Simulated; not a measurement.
## I on the 1x1 (100) surface of rock-salt TiC (cut with top plane C + Ti), one in a 1x1 cell, started at the site 'bridge C-Ti (span 2.2 Å)'

Computed with PBE (plane waves to 420 eV, PAW).

Slab: 9 atoms, 6.6 Å thick at the start under the adsorbate (thin: gaps and levels are the slab's own); k 10x10x1, smearing 0.1 eV, dipole-corrected; 4 atoms held, the rest relaxed; symmetry of the start imposed; no spin, no spin-orbit, no U, no dispersion correction. The 1x1 cell makes a full monolayer with neighbouring I atoms only 3.06 Å apart, so the adsorption energy includes their strong mutual interaction and isn't that of a lone I atom. At the end it sits over Ti at 3.21 Å, longer than a usual Ti–I bond and farther than its I neighbours, and the adsorption energy alone doesn't tell how much of it is binding to the surface and how much comes from the I neighbours. In PBE it is, or lies within 0.03 eV of, the lowest of the starts that converged.

| Item | Value |
|---|---|
| adsorption energy against ½ I2(g) | -92 meV |
| work function of the top face | 4.45 eV |
| change of the work function | -0.001 eV |
| change of the step from the bottom to the top vacuum level, against the clean slab | -0.040 eV |
| energy released by relaxation | 0.42 eV |
| height of the binding atom over the mean of the host atoms within 0.3 Å of the top one | 3.169 Å |
| nearest host atoms of the binding atom | Ti at 3.21 Å, C at 3.81 Å, C at 5.32 Å |
| largest move of a host atom | 0.03 Å |
| note | the adsorbate left its starting site by 1.1 Å |
| cost | around 4 core-minutes (rough) |

A negative adsorption energy means that the adsorbate is more stable on the surface than in its reference.
